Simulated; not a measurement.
PbI₂ (R-3m, No. 166, 6 atoms in the cell; start mp-540789), treated with PBE-D3(BJ) (PAW).

Run with plane-wave cutoff 500 eV, 10×10×10 k mesh, Fermi–Dirac smearing 0.05 eV, scalar-relativistic PAW data made under PBE.

Cell (relaxed at this level):

```
CELL_PARAMETERS angstrom
      2.27664     1.31442    14.02705
     -2.27664     1.31442    14.02705
      0.00000    -2.62883    14.02705
ATOMIC_POSITIONS crystal
  Pb 0.00000 0.00000 0.00000
  Pb 0.50000 0.50000 0.50000
  I  0.87832 0.87832 0.87832
  I  0.12168 0.12168 0.12168
  I  0.71166 0.71166 0.71166
  I  0.28834 0.28834 0.28834
```

Task: What does this level give for the band gap?

Result: 
band gap: 2.20 eV (on the SCF k mesh)

Note: the relaxation could not lower the start's symmetry, so the cell can be a saddle point above a distorted one.

Spin–orbit coupling is not included; with these elements it can move the gap by several tenths of an eV or more.

It cost around 6 core-minutes (rough) of CPU time.

A start named mp-… is a Materials Project structure, which need not be a measured phase.
